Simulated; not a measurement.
Structure of amorphous Ru₂₀Si₃₀ (periodic cell):

```
Ru2Si3
1.0
    8.85760     0.26198     0.04472
    0.26198     8.92338    -0.05004
    0.04472    -0.05004     8.95163
Ru Si
20 30
Direct
  0.33940   0.11429   0.99661
  0.27374   0.11416   0.69222
  0.12654   0.46112   0.32971
  0.55869   0.97341   0.58213
  0.31198   0.42067   0.87205
  0.64741   0.61913   0.20981
  0.49761   0.67077   0.50322
  0.12597   0.80183   0.34492
  0.68118   0.15904   0.00877
  0.87275   0.89994   0.54844
  0.34875   0.79533   0.10762
  0.95986   0.19460   0.71763
  0.67117   0.26825   0.58402
  0.56719   0.87264   0.88993
  0.47684   0.38407   0.34808
  0.69452   0.09614   0.32930
  0.03875   0.79514   0.01864
  0.80052   0.60793   0.90907
  0.95616   0.22900   0.19407
  0.18644   0.60128   0.61818
  0.90959   0.52023   0.16021
  0.09767   0.26341   0.96218
  0.91710   0.96301   0.25095
  0.71815   0.50772   0.47266
  0.25977   0.23142   0.24781
  0.75074   0.35448   0.83142
  0.75124   0.03610   0.76086
  0.12255   0.97514   0.54255
  0.70692   0.34267   0.20284
  0.69144   0.72805   0.68706
  0.97506   0.74714   0.75459
  0.16295   0.33369   0.57365
  0.68850   0.82497   0.37530
  0.46503   0.45137   0.64315
  0.76631   0.82394   0.07164
  0.15331   0.00326   0.15135
  0.10355   0.00257   0.86698
  0.41107   0.15904   0.45782
  0.91486   0.26099   0.45270
  0.37097   0.83615   0.69263
  0.34381   0.61406   0.29965
  0.01700   0.46217   0.78724
  0.46531   0.33006   0.07830
  0.95102   0.63256   0.47321
  0.18490   0.56416   0.08877
  0.37481   0.89002   0.37490
  0.51079   0.19984   0.79377
  0.25035   0.69260   0.86844
  0.52794   0.98892   0.14935
  0.52202   0.60161   0.95813
```

Method: PBE, scalar-relativistic without spin-orbit coupling (plane waves to 420 eV, PAW). Neutral PBE cell, which sets pressure and energy at the relaxed geometry: sampling: a 2×2×2 Γ-centred mesh; Fermi-Dirac width 0.1 eV; no spin polarisation.

The cell was made by melting and quenching with the CHGNet potential and then relaxed with DFT. The hot cell started wider than the set density and was brought back towards it in steps. It is the lowest in DFT energy of 2 quenches. It is a model cell: composition and starting density were chosen by hand, and all elements were melted together. No dispersion term was used. Its density started from a set value of 6.65 and ended at 6.73 g/cm³. The simulated quench (nominally 240 K/ps over its main leg) is rapid and tends to freeze in more defects than a deposited or slowly cooled glass has. Values belong to this one cell and scatter from quench to quench. Volume and shape were free in the relaxation.

Question: Give the pressure and the spacing of the highest filled and lowest empty levels.

Answer: 
| Property | Value |
|---|---|
| Pressure on a 2×2×2 Γ-centred mesh | 0.03 GPa |
| Largest force and stress component on that mesh (the relaxation ran on one k-point at (1/4, 1/4, 1/4)) | 0.21 eV/Å and 0.2 GPa |
| Gap on a 2×2×2 Γ-centred mesh (PBE) | within the smearing (under twice its width) |

Cut-offs for bonds: Ru-Ru 3.34 Å, Ru-Si 2.94 Å, Si-Si 2.72 Å.
